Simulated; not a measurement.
SnTe (model structure, within 0.1 Å of Fm-3m, No. 225, 6 atoms in the cell) was calculated with PBEsol (PAW).

Numerical settings: plane-wave cutoff 500 eV, 12×12×4 k mesh (along the axes of the cell as run), Fermi–Dirac smearing 0.05 eV, scalar-relativistic PAW data made under PBE.

Cell (relaxed at this level):

Space group Fm-3m (No. 225); a = b = c = 6.288 Å, α = β = γ = 90.00°

```
atom  site  symmetry       x       y       z
----  ----  --------  ------  ------  ------
Sn      4a      m-3m  0.0000  0.0000  0.0000
Te      4b      m-3m  0.5000  0.5000  0.5000
```
(The calculation used a cell of 6 atoms; values per cell refer to that cell.)

**Question.** Estimate the band gap that the calculation returns.

**Answer.** 
band gap: 0.15 eV (on the SCF k mesh)

Spin–orbit coupling is not included; with these elements it can move the gap by several tenths of an eV or more.

Computed values are for the static lattice.

Cost on a shared machine: about 7 core-minutes (a rough figure).

A model structure was made by putting elements into a prototype or built by hand; it is no filed structure, need not be a known phase, and can be a saddle point held by its symmetry.
